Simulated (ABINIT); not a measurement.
Worked example: self-consistent single point of AgGaS₂ (I-42d, 8 atoms in the cell) in ABINIT.

Computed with PBE, norm-conserving pseudopotentials (PseudoDojo nc-sr-05 PBE standard) (plane waves; ABINIT).

The change in words: lattice scaled by 0.98. Reference geometry:
```
CELL_PARAMETERS angstrom
     -2.94365     2.94365     5.26382
      2.94365    -2.94365     5.26382
      2.94365     2.94365    -5.26382
ATOMIC_POSITIONS crystal
  Ga 0.50000 0.50000 0.00000
  Ga 0.25000 0.75000 0.50000
  Ag 0.00000 0.00000 0.00000
  Ag 0.75000 0.25000 0.50000
  S  0.87500 0.83500 0.46000
  S  0.16500 0.62500 0.04000
  S  0.37500 0.41500 0.54000
  S  0.58500 0.12500 0.96000
```

Reference input (self-consistent single point, DFT, PBE, plane waves, norm-conserving pseudopotentials (PseudoDojo nc-sr-05 PBE standard)): pseudos = [Ga.upf, Ag.upf, S.upf]; ecut = 82 Ry; occopt = 3; tsmear = 0.02 eV; ngkpt = 4 4 4; nshiftk = 1; shiftk = 0 0 0; potentials = PseudoDojo nc-sr-05 PBE standard; nband = 55; kptopt = 1; nstep = 60; tolvrs = 1e-11. This run's input differs from it in these lines:

```diff
@@ -3,7 +3,7 @@
 pseudos "Ga.upf, Ag.upf, S.upf"
-acell 12.6820019264 12.6820019264 12.6820019264
+acell 12.4283622662 12.4283622662 12.4283622662
 rprim
-        -0.4386285824    0.4386285824    0.7843531943
-         0.4386285824   -0.4386285824    0.7843531943
-         0.4386285824    0.4386285824   -0.7843531943
+        -0.4386285630    0.4386285630    0.7843532160
+         0.4386285630   -0.4386285630    0.7843532160
+         0.4386285630    0.4386285630   -0.7843532160
 natom 8
```

Output, abridged:

```
--- !BeginCycle
solver: {iscf: 7, nstep: 60, nline: 4, wfoptalg: 0, }
tolerances: {tolvrs: 1.00E-11, }
...

     iter   Etot(hartree)      deltaE(h)  residm     vres2
 ETOT  1  -501.20667115478    -5.012E+02 2.863E-01 1.040E+04
 ETOT  2  -505.58675067139    -4.380E+00 4.508E-02 1.437E+04
 ETOT  3  -506.99144671979    -1.405E+00 1.160E-02 1.584E+03
 ETOT  4  -507.07887597426    -8.743E-02 5.453E-03 7.155E+02
 ETOT  5  -507.13393026497    -5.505E-02 1.073E-03 1.312E+02
   [... 7 lines left out ...]
 ETOT 13  -507.14653850667     1.216E-11 9.230E-05 2.381E-09
 ETOT 14  -507.14653850667     2.615E-12 1.330E-04 9.759E-11
 ETOT 15  -507.14653850668    -3.922E-12 4.126E-05 1.639E-11
 ETOT 16  -507.14653850667     8.129E-12 6.618E-05 3.262E-14
 At SCF step   16       vres2   =  3.26E-14 < tolvrs=  1.00E-11 =>converged.

 Cartesian components of stress tensor (hartree/bohr^3)
  sigma(1 1)= -7.23737200E-05  sigma(3 2)=  0.00000000E+00
  sigma(2 2)= -7.23737200E-05  sigma(3 1)=  0.00000000E+00
  sigma(3 3)= -8.55926343E-05  sigma(2 1)=  0.00000000E+00

 ----iterations are completed or convergence reached----

 reduced coordinates (array xred) for    8 atoms
       0.500000000000      0.500000000000      0.000000000000
       0.250000000000      0.750000000000      0.500000000000
       0.000000000000      0.000000000000      0.000000000000
       0.750000000000      0.250000000000      0.500000000000
       0.875000000000      0.835000000000      0.460000000000
       0.165000000000      0.625000000000      0.040000000000
   [... lines left out ...]
 Fermi (or HOMO) energy (hartree) =   0.17522   Average Vxc (hartree)=  -0.36094
   [... lines left out ...]
total_energy        : -5.07146538506667E+02
total_energy_eV     : -1.38001591325752E+04
band_energy         : -4.29615753131046E+01
...

-Cartesian components of stress tensor (GPa)         [Pressure=  2.2589E+00 GPa]
- sigma(1 1)= -2.12930800E+00  sigma(3 2)=  0.00000000E+00
- sigma(2 2)= -2.12930800E+00  sigma(3 1)=  0.00000000E+00
- sigma(3 3)= -2.51822182E+00  sigma(2 1)=  0.00000000E+00

 Calculation completed.
```

The run converged in 16 iterations. Against the reference run the free energy rises by 2.1 meV/atom, the pressure goes from -1.63 to 2.26 GPa, the largest force goes from 0.080 to 0.268 eV/Å and the gap on the mesh goes from 0.884 to 1.114 eV.

The starting cell has typed, rounded lattice constants, without a prior relaxation at this level. Its lattice was rescaled by a random factor within 2.5 % of one. For this run, on top of that: lattice scaled by 0.98.

Cost on one core of a shared machine: roughly 9 min.
